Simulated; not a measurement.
The parent structure is a 10-atom supercell of LiNbO₃ (space group R3c, No. 161; a = 5.190 Å, c = 14.016 Å (hexagonal axes)) at its relaxed geometry.

The values are results of PBE (plane waves to 420 eV, PAW, no SOC), earlier PAW set, not measurements.

One neutral defect a cell, atoms relaxed at fixed cell.

One change was made to it. Results:

The pressure goes from zero to 6.7 GPa; the largest displacement of a host atom from its site in the perfect cell amounts to 1.24 Å.

Question: Name the change that was made.
A. Zr on a Nb site
B. Nb on a Li site (antisite)
C. H interstitial (started 1.75 Å from the nearest host atom)
D. Cu on a Nb site
E. Nb vacancy

Answer: E, Nb vacancy. For comparison, the pressure in the other runs: Nb on a Li site (antisite) gives 7.6 GPa; Zr on a Nb site gives 4.6 GPa; Cu on a Nb site gives -7.6 GPa; H interstitial (started 1.75 Å from the nearest host atom) gives 1.5 GPa (H ended on the threefold axis, not bound to a single oxygen as in an O–H group, so this is a local minimum and not the stable site).

The cell is small, so the values are those of an ordered compound at a high defect concentration; dilute-limit values will differ. The mesh was chosen for an insulator and is coarse for the gapless case. Starting moments died away, wholly or in part, for Nb on a Li site (antisite) and Cu on a Nb site; another magnetic solution may exist. No Hubbard U is applied and the magnetic state is the run's own (Li2NbCuO6 without a net moment); small cells can't hold the antiferromagnetic order that many such compounds have, so gaps and moments can be off.

The program is a code for electronic structure.
